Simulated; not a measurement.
Consider Ag$_{3}$SI in the anti-perovskite structure (space group Pm-3m, No. 221; a = 4.869 Å).

Modification: cell and atoms relaxed at a pressure of 0.7 GPa.

Levels (PAW): PBEsol (420 eV, without spin-orbit coupling); PBEsol+SOC (420 eV, spin-orbit coupling included).

The geometry is relaxed with PBEsol.

PBEsol width of the top valence band: 1.78 eV
PBEsol band gap: 0.75 eV
PBEsol smallest direct gap: 0.86 eV

Q: Predict the width of the top valence band, band gap and smallest direct gap from PBEsol+SOC.

A: The width of the top valence band shrinks by 0.083 eV (1.78 eV → 1.69 eV); the band gap drops by 0.183 eV (0.75 eV → 0.56 eV); the smallest direct gap falls by 0.19 eV, from 0.86 eV to 0.67 eV.

Single points use the geometry relaxed with PBEsol. The spin-orbit shifts are approximate. With I present, leaving out spin-orbit coupling can change the band edges. Load acts through the strain it causes; cell and atoms are relaxed under it. Whether these cells are dynamically stable was not tested.
